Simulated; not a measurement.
# CsPbBr3: response to strain

Consider CsPbBr3 in the cubic perovskite structure (space group Pm-3m, No. 221; a = 5.872 Å).

Strains are applied to the cell and any free atomic positions relax.

Computed with Kohn–Sham DFT with the PBEsol functional, run with PAW and 420 eV plane waves, scalar-relativistic without spin-orbit coupling.

| isotropic strain (%) | pressure (GPa) |
|---|---|
| 0 | 0.0 |
| 0.6 | ? |
| 1.2 | -0.7 |
| 1.8 | -1.0 |
| 2.4 | -1.3 |
| 3 | -1.5 |

**Question.** Fit P = P₀ − Bδ + Cδ² with δ = (1 + ε)³ − 1 to the rows shown and predict the withheld row.

**Answer.** Least squares on the printed values gives P₀ = 0.0 GPa, B = 21.5 GPa, C = 55.6 GPa (largest residual 0.0 GPa); this predicts -0.4 GPa, and the run gives -0.4 GPa, in agreement.

Stability against distortions was not tested. Many cubic perovskites are stable only at high temperature; tilts and polar distortions were not tested. This is not the structure that CsPbBr3 has at room temperature and ambient pressure.
